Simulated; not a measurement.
```
CELL_PARAMETERS angstrom
     17.00000     0.00000     0.00000
      0.00000    16.50000     0.00000
      0.00000     0.00000     3.01353
ATOMIC_POSITIONS crystal
  Mg 0.33853 0.50000 0.50000
  Mg 0.44523 0.33878 0.50000
  Mg 0.44523 0.66122 0.50000
  Mg 0.49946 0.50000 0.00000
  Mg 0.60784 0.34096 0.00000
  Mg 0.60784 0.65904 0.00000
  Mg 0.66419 0.50000 0.50000
```

All values below come from PBE (plane waves to 420 eV, PAW). Mesh 1×1×20. No spin polarisation. It repeats along c; a and b span vacuum. A model structure. Symmetry and one short period hold its shape; lower forms weren't sought. Buckling under compression is shut out by symmetry and the short period.

Say what this body is, and give its properties.

Bare Mg wire along [11-20], 7 atoms a period. An idealised model, cut from the bulk lattice.
| Property | Result |
|---|---|
| largest distance between nuclei across the axis | 5.96 Å |
| energy over the bulk Mg | +524 meV/atom |
| PBE gap | none (under 0.01 eV) |
| crossings of the Fermi level between Γ and the zone edge (49 points) | 8, each for both spins (ideal conductance 8 × 2e²/h) |
| work function (PBE) | 3.70 eV |
| axial stiffness dF/dε | 48 nN |
